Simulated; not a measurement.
The parent structure is TiSi₂ (space group Cmcm, No. 63).

```
TiSi2
1.0
    1.77297    -6.78252     0.00000
    1.77297     6.78252     0.00000
    0.00000     0.00000     3.57969
Si Ti
4 2
Cartesian
  1.77297  -5.98000   2.68477
  1.77297   5.98000   0.89492
  1.77297   3.38747   2.68477
  1.77297  -3.38747   0.89492
  1.77297  -1.39992   2.68477
  1.77297   1.39992   0.89492
```

Cartesian axes are those of the cell as printed.

Level of theory: PBE, PAW, cutoff 420 eV, without spin-orbit coupling, earlier PAW set.

Before the change:

- Pressure: 0.0 GPa
- Shortest interatomic distance: 2.404 Å
- Band gap: zero

The change: strain tensor (xx, yy, zz, yz, xz, xy) = (−0.95, +0.13, −0.62, −0.16, −0.32, −0.31) %, atoms relaxed at fixed cell.

Task: What happens to the pressure?

Result: The pressure (mean of the normal stresses, compression positive) goes from zero to 2.3 GPa.

Task: Estimate the effect on the energy relative to the base.

Result: The energy goes up by 2.6 meV/atom.

Task: What does the calculation give for the shortest interatomic distance after the change?

Result: The shortest interatomic distance decreases by 0.011 Å (2.404 Å → 2.393 Å).

Task: What happens to the band gap?

Result: The band gap stays zero.

Without a gap, meshes like the base's 14×14×13 leave anisotropic stresses uncertain by several tenths of a GPa, and small strain energies with them. No phonon test of stability was made. All final runs are without spin polarisation.
